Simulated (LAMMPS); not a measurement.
LAMMPS 22 Jul 2025, classical MD, analytic bond-order potential (GaAs.bop.table): GaAs, 512 atoms.

| Quantity | Value |
|---|---|
| task | MD, nve |
| potential | analytic bond-order potential, GaAs.bop.table |
| copies of the repeat unit | 4×4×4 |
| shape (slab and sphere leave vacuum in the box) | bulk |
| steps | 400 |
| timestep | 1 fs |
| thermo | 50 |
| newton | on (default) |
| atom_modify sort (bins of 2 Å where set) | 1000 (default) |
| comm_style | brick (default) |
| box | 22.6 × 22.6 × 22.6 Å |
| start | generated zinc blende lattice, warmed in an untimed run |

All runs start from one configuration, warmed at this fixed volume for 300 steps under a thermostat at 900 K. The run at a skin of 2 Å has a mean temperature of 903 K and a mean pressure of 1.8 GPa.

Single runs; times are not shown.

With neigh_modify every 1 delay 0 check yes, skins of 0.1, 0.3, 0.5, 1, 1.5, 2, 3 Å were run. Further schedules:
- skin 2 Å, every 1 delay 10 check yes
- skin 1 Å, every 10 delay 0 check yes
- skin 1 Å, every 1 delay 10 check yes
- skin 0.3 Å, every 1 delay 10 check yes
- skin 2 Å, every 20 delay 0 check no
- skin 0.3 Å, every 100 delay 0 check no
- skin 1 Å, every 100 delay 0 check no

A schedule rebuilds too seldom if it shows a dangerous build, rebuilds less often than the check at every step does at that skin, or fails.

Question: Which schedules can miss pairs here, and how do rebuilds depend on the skin?

Answer: With the check at every step the rebuilds are 94 at 0.1 Å, 32 at 0.3 Å, 19 at 0.5 Å, 8 at 1 Å, 4 at 1.5 Å, 0 at 2 Å, 0 at 3 Å. Too seldom: skin 1 Å, every 10 delay 0 check yes (7 rebuilds against 8); skin 0.3 Å, every 100 delay 0 check no; skin 1 Å, every 100 delay 0 check no.

| setting | rebuilds | dangerous builds | list entries an atom | change of the total energy (meV/atom) |
|---|---|---|---|---|
| skin 0.1 Å, every 1 delay 0 check yes | 94 | — | 4.73 | +0.0021 |
| skin 0.3 Å, every 1 delay 0 check yes | 32 | — | 8.85 | +0.0021 |
| skin 0.5 Å, every 1 delay 0 check yes | 19 | — | 14.6 | +0.0021 |
| skin 1 Å, every 1 delay 0 check yes | 8 | — | 22.3 | +0.0021 |
| skin 1.5 Å, every 1 delay 0 check yes | 4 | — | 28.0 | +0.0021 |
| skin 2 Å, every 1 delay 0 check yes | 0 | — | 31.2 | +0.0021 |
| skin 3 Å, every 1 delay 0 check yes | 0 | — | 47.5 | +0.0021 |
| skin 2 Å, every 1 delay 10 check yes | 0 | 0 | 31.2 | +0.0021 |
| skin 1 Å, every 10 delay 0 check yes | 7 | 0 | 22.3 | +0.0021 |
| skin 1 Å, every 1 delay 10 check yes | 8 | 0 | 22.3 | +0.0021 |
| skin 0.3 Å, every 1 delay 10 check yes | 32 | 0 | 8.85 | +0.0021 |
| skin 2 Å, every 20 delay 0 check no | 20 | not counted | 31.2 | +0.0021 |
| skin 0.3 Å, every 100 delay 0 check no | 4 | not counted | 8.85 | +0.97 |
| skin 1 Å, every 100 delay 0 check no | 4 | not counted | 22.3 | +0.0021 |

Where the energy changes as in the checked runs, the late rebuilds cost nothing that shows in this run. List entries are as LAMMPS prints them (Ave neighs/atom).
